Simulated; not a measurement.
Input:

```yaml
crystal:
  lattice:
    - [-0.04757, 2.67597, 2.74873]
    - [2.67597, -0.04757, 2.74873]
    - [2.62840, 2.62840, 0.00000]
  atoms:
    - { symbol: Si, position: [0.99754, 0.99754, 0.00246] }
    - { symbol: Si, position: [0.25246, 0.25246, 0.24754] }
```

All values below come from r2SCAN with spin-orbit coupling, rigid bands (plane waves, PAW). Condition of this run: uniaxial stress along [110] of 5.4 GPa (compression positive) (the target of the relaxation). Cell: cell and atoms relaxed with PBEsol, then loaded as said.

Task: What conductivity effective mass do dilute electrons have at 300 K?

Result: 0.33 (x), 0.33 (y), 0.21 (z) mₑ.

Task: What conductivity effective mass do dilute holes have at 300 K?

Result: 0.23 (x), 0.23 (y), 0.28 (z) mₑ, from the diagonal of the conductivity tensor along the cubic axes. The equal x and y values don't mean isotropy in the plane: the tensor's xy element is nearly as large as xx, so holes are far lighter along [110], the stress axis, than along [1-10].

Task: And the band gap?

Result: 0.36 eV at this level; semilocal functionals usually fall short of the measured gap.

Rigid bands, one relaxation time for all states, no polarons. Geometry: cell and atoms relaxed with PBEsol.
